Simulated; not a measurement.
Start from CuCl in the zinc blende structure (space group F-43m, No. 216; a = 5.357 Å). Axes: x, y, z lie along the cube axes.

Level of theory: r2SCAN, PAW, cutoff 500 eV, without spin-orbit coupling.

For the base:

| Quantity | Value |
|---|---|
| Valence-band top at Γ | 0.00, 0.00, 0.00 eV |
| Band gap | 0.97 eV |
| Smallest direct gap | 0.97 eV |

Now apply this change: a free-standing slab of 6 layers (12 atoms, 2 a layer) is cut normal to [110], with 15 Å of vacuum and the in-plane cell held at bulk.

Predict the new valence-band top at Γ, band gap, gap character and smallest direct gap.

The valence-band top at Γ (three highest levels, from the VBM) goes from 0.00, 0.00, 0.00 eV to 0.00, 0.00, -0.11 eV; the band gap increases by 0.89 eV to 1.86 eV; the gap character amounts to indirect, Γ → k = (0.444, 0, 0) in the run's primitive reciprocal basis; the smallest direct gap increases by 0.92 eV, from 0.97 eV to 1.89 eV.

No phonon test of stability was made. No Hubbard U is applied. The final runs are not spin-polarised. Labels are those of the standard path for the cell's own space group.
